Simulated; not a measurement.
**fcc Pt (0 0 1) on 3C silicon carbide (0 0 1) (film strained to the substrate, faces as cut)**

A periodic stack without vacuum, fcc Pt (0 0 1) on 3C silicon carbide (0 0 1) (film strained to the substrate, faces as cut): substrate slab C20Si24, film Pt30, surface cells [[2, 0], [2, 2]] and [[-3, -1], [-1, -2]], film strained by -1.3 and -1.3 %, faces Si/Si and Pt/Pt as cut (like faces can put a slab off its formula).

The start was prepared with a machine-learned potential, and the result is one local minimum, with the in-plane cell held and forces under 0.04 eV/Å; the film can end far from its bulk form.

These are PBE (plane waves to 420 eV, PAW) values and carry that method's errors. No spin–orbit coupling; the runs are not spin-polarised; PBE gaps are too small against experiment. Its k-point mesh 4×4×1, Fermi–Dirac width 0.05 eV.

```
Property                                                                                    Value
--------------------------------------------------------------------------------  ---------------
interface area                                                                            38.4 Å²
period                                                                                    25.15 Å
gaps between the outermost planes at the two interfaces                           1.64 and 1.64 Å
Pt–Si contacts across the interfaces within 1.22 times the sum of covalent radii  18, mean 2.48 Å
hole barrier (PBE)                                                                        0.72 eV
electron barrier (PBE)                                                                    0.65 eV
```

```xyz
74
Lattice="6.1940 0.0001 0.0596 0.0002 6.1942 -0.0335 -1.8225 1.9294 25.1187" Properties=species:S:1:pos:R:3 pbc="T T T"
C      0.2078     1.4295     2.1037
C      3.2312     1.4020     2.1526
C      0.2066     4.5451     2.1422
C      3.2677     4.4849     2.1880
C      0.1366     1.4442     6.5244
C      3.2356     1.4492     6.5445
C      0.1367     4.5300     6.4982
C      3.2393     4.5339     6.5184
C      1.7015     6.0806     4.3448
C      4.8018     6.0824     4.3359
C      1.7084     2.9727     4.3289
C      4.8161     2.9675     4.3448
C      0.1271     1.4541    10.8553
C      3.2067     1.4162    10.9360
C      0.0667     4.5886    10.8527
C      3.1793     4.5886    10.9382
C      1.6708     6.0984     8.6901
C      4.7569     6.0920     8.6961
C      1.6753     3.0121     8.7252
C      4.7550     2.9975     8.7558
Si     0.1873     6.1004     3.2196
Si     3.2372     6.0684     3.2520
Si     0.1824     2.9707     3.1986
Si     3.2699     2.9409     3.2500
Si     4.8292     1.1135     1.1094
Si     1.7460     1.3875     0.9039
Si     4.8317     4.8418     1.1753
Si     1.7542     4.4797     1.0701
Si     0.1327     6.0879     7.5802
Si     3.2199     6.0917     7.5993
Si     0.1271     2.9961     7.6165
Si     3.2263     2.9997     7.6337
Si     4.7971     1.4387     5.4655
Si     1.6947     1.4454     5.4460
Si     4.7976     4.5272     5.4350
Si     1.6952     4.5220     5.4199
Si     0.1165     6.1305    11.9335
Si     3.2042     6.1208    12.1448
Si    -0.2482     3.0148    11.8675
Si     3.4808     3.0105    11.9893
Si     4.7526     1.4279     9.8294
Si     1.6858     1.4603     9.8136
Si     4.7207     4.5734     9.8144
Si     1.6556     4.5684     9.8180
Pt     3.2356     6.2903    16.0456
Pt     0.7618     1.2924    16.0442
Pt     2.0068     3.8352    16.0756
Pt    -0.4636     5.0790    16.0301
Pt     4.4927     2.5285    16.0861
Pt     3.9037     4.3956    14.0563
Pt     1.4697     5.7121    13.7886
Pt     2.6091     2.0013    14.0072
Pt     0.1954     3.1873    14.0943
Pt     5.0040     6.8452    13.7985
Pt     3.2069     6.3025    20.1178
Pt     0.7353     7.5456    20.0601
Pt     1.9695     3.8156    20.1037
Pt    -0.5046     5.0651    20.0596
Pt     4.4521     2.5827    20.1326
Pt     3.8440     4.4331    18.1036
Pt     1.3684     5.6731    18.0784
Pt     2.6122     1.9499    18.0931
Pt     0.1322     3.1924    18.0524
Pt    -1.1116     6.9128    18.0489
Pt     3.1884     6.2940    24.0752
Pt     0.6517     7.6886    24.3674
Pt     2.0017     3.8863    24.1965
Pt    -0.4811     5.0288    24.3511
Pt    -1.7979     2.5909    24.1136
Pt     3.8434     4.4542    22.1209
Pt     1.3033     5.7008    22.1215
Pt     2.5368     1.9696    22.1498
Pt     0.1066     3.2269    22.1242
Pt    -1.1040     6.9251    22.0847
```
